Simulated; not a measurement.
Consider B vacancy in ZrB2 (P6/mmm), neutral cell. Calculation: PBE, PAW (plane waves to 420 eV).

Settings: 81 host sites, the relaxed PBE lattice, a 2×2×2 k-point mesh shifted by half a step along c, smearing 0.10 eV, spin-restricted, no image-charge correction. No zero-point or tunnelling terms. Forms of the defect that were not tried may lie lower.

Barriers: single points on a 3×3×3 k-point mesh shifted by half a step along c at the bands' geometries.

Relaxed starting cell (atoms counted from 1):

```yaml
crystal:
  lattice:
    - [9.51423, 0.00000, 0.00000]
    - [-4.75711, 8.23956, 0.00000]
    - [0.00000, 0.00000, 10.62479]
  atoms:
    - { symbol: Zr, position: [0.99965, 0.99995, 0.00333] }
    - { symbol: Zr, position: [0.99964, 0.99996, 0.33069] }
    - { symbol: Zr, position: [0.99982, 0.00029, 0.66701] }
    - { symbol: Zr, position: [0.99966, 0.33301, 0.00334] }
    - { symbol: Zr, position: [0.99966, 0.33301, 0.33068] }
    - { symbol: Zr, position: [0.99982, 0.33284, 0.66701] }
    - { symbol: Zr, position: [0.99994, 0.66663, 0.00078] }
    - { symbol: Zr, position: [0.99993, 0.66663, 0.33325] }
    - { symbol: Zr, position: [0.99891, 0.66611, 0.66702] }
    - { symbol: Zr, position: [0.33311, 0.99955, 0.00081] }
    - { symbol: Zr, position: [0.33311, 0.99955, 0.33321] }
    - { symbol: Zr, position: [0.33297, 0.99970, 0.66701] }
    - { symbol: Zr, position: [0.33270, 0.33301, 0.00333] }
    - { symbol: Zr, position: [0.33270, 0.33302, 0.33069] }
    - { symbol: Zr, position: [0.33237, 0.33284, 0.66701] }
    - { symbol: Zr, position: [0.33312, 0.66689, 0.00081] }
    - { symbol: Zr, position: [0.33312, 0.66690, 0.33321] }
    - { symbol: Zr, position: [0.33296, 0.66659, 0.66701] }
    - { symbol: Zr, position: [0.66577, 0.99955, 0.00081] }
    - { symbol: Zr, position: [0.66577, 0.99955, 0.33321] }
    - { symbol: Zr, position: [0.66607, 0.99970, 0.66701] }
    - { symbol: Zr, position: [0.66603, 0.33273, 0.00077] }
    - { symbol: Zr, position: [0.66604, 0.33273, 0.33325] }
    - { symbol: Zr, position: [0.66655, 0.33376, 0.66701] }
    - { symbol: Zr, position: [0.66603, 0.66663, 0.00077] }
    - { symbol: Zr, position: [0.66603, 0.66663, 0.33325] }
    - { symbol: Zr, position: [0.66655, 0.66611, 0.66702] }
    - { symbol: B, position: [0.11067, 0.22200, 0.49750] }
    - { symbol: B, position: [0.11066, 0.22199, 0.83651] }
    - { symbol: B, position: [0.11224, 0.55693, 0.16702] }
    - { symbol: B, position: [0.11075, 0.55495, 0.49960] }
    - { symbol: B, position: [0.11075, 0.55494, 0.83442] }
    - { symbol: B, position: [0.11223, 0.88864, 0.16701] }
    - { symbol: B, position: [0.11075, 0.88913, 0.49960] }
    - { symbol: B, position: [0.11075, 0.88913, 0.83442] }
    - { symbol: B, position: [0.44402, 0.22043, 0.16701] }
    - { symbol: B, position: [0.44354, 0.22191, 0.49960] }
    - { symbol: B, position: [0.44354, 0.22191, 0.83442] }
    - { symbol: B, position: [0.44404, 0.55693, 0.16702] }
    - { symbol: B, position: [0.44354, 0.55494, 0.49960] }
    - { symbol: B, position: [0.44353, 0.55494, 0.83442] }
    - { symbol: B, position: [0.44400, 0.88867, 0.16701] }
    - { symbol: B, position: [0.44400, 0.88866, 0.50055] }
    - { symbol: B, position: [0.44400, 0.88866, 0.83348] }
    - { symbol: B, position: [0.77574, 0.22043, 0.16701] }
    - { symbol: B, position: [0.77772, 0.22191, 0.49960] }
    - { symbol: B, position: [0.77772, 0.22191, 0.83442] }
    - { symbol: B, position: [0.77733, 0.55533, 0.16701] }
    - { symbol: B, position: [0.77734, 0.55533, 0.50012] }
    - { symbol: B, position: [0.77733, 0.55533, 0.83390] }
    - { symbol: B, position: [0.77573, 0.88862, 0.16701] }
    - { symbol: B, position: [0.77772, 0.88913, 0.49960] }
    - { symbol: B, position: [0.77772, 0.88913, 0.83442] }
    - { symbol: B, position: [0.22831, 0.10435, 0.16700] }
    - { symbol: B, position: [0.22167, 0.11100, 0.49952] }
    - { symbol: B, position: [0.22166, 0.11100, 0.83451] }
    - { symbol: B, position: [0.22832, 0.45729, 0.16702] }
    - { symbol: B, position: [0.22167, 0.44400, 0.49951] }
    - { symbol: B, position: [0.22166, 0.44399, 0.83451] }
    - { symbol: B, position: [0.22121, 0.77727, 0.16701] }
    - { symbol: B, position: [0.22143, 0.77738, 0.50049] }
    - { symbol: B, position: [0.22144, 0.77738, 0.83354] }
    - { symbol: B, position: [0.55539, 0.11146, 0.16701] }
    - { symbol: B, position: [0.55528, 0.11123, 0.50049] }
    - { symbol: B, position: [0.55528, 0.11123, 0.83354] }
    - { symbol: B, position: [0.55526, 0.44429, 0.16701] }
    - { symbol: B, position: [0.55421, 0.44377, 0.49956] }
    - { symbol: B, position: [0.55421, 0.44377, 0.83446] }
    - { symbol: B, position: [0.55540, 0.77728, 0.16701] }
    - { symbol: B, position: [0.55528, 0.77738, 0.50049] }
    - { symbol: B, position: [0.55528, 0.77738, 0.83354] }
    - { symbol: B, position: [0.87537, 0.10433, 0.16702] }
    - { symbol: B, position: [0.88867, 0.11100, 0.49951] }
    - { symbol: B, position: [0.88867, 0.11099, 0.83451] }
    - { symbol: B, position: [0.88837, 0.44429, 0.16701] }
    - { symbol: B, position: [0.88890, 0.44377, 0.49956] }
    - { symbol: B, position: [0.88890, 0.44377, 0.83446] }
    - { symbol: B, position: [0.88837, 0.77740, 0.16701] }
    - { symbol: B, position: [0.88890, 0.77845, 0.49957] }
    - { symbol: B, position: [0.88890, 0.77845, 0.83445] }
```

End state 1 differs by these moves (Å; atoms that move under 0.08 Å are left out):

| atom | element | Δx | Δy | Δz |
|---|---|---|---|---|
| 30 | B | -0.10 | 0.04 | 0.00 |
| 39 | B | 0.10 | 0.04 | 0.00 |
| 54 | B | -0.10 | 0.04 | 0.00 |
| 57 | B | 0.00 | -2.05 | 0.00 |
| 72 | B | 0.10 | 0.04 | 0.00 |

Question: Estimate the forward and backward barriers to end state 1 that PBE, PAW returns for this input.

Answer: forward 1.93 eV, backward 1.93 eV; at the saddle point atom 57 has neighbours 2 B at 2.45, 2 B at 2.47; 4 Zr at 2.41 Å. The saddle point's order was not checked, and it lies on a symmetry element of the cell, where a band can be held.
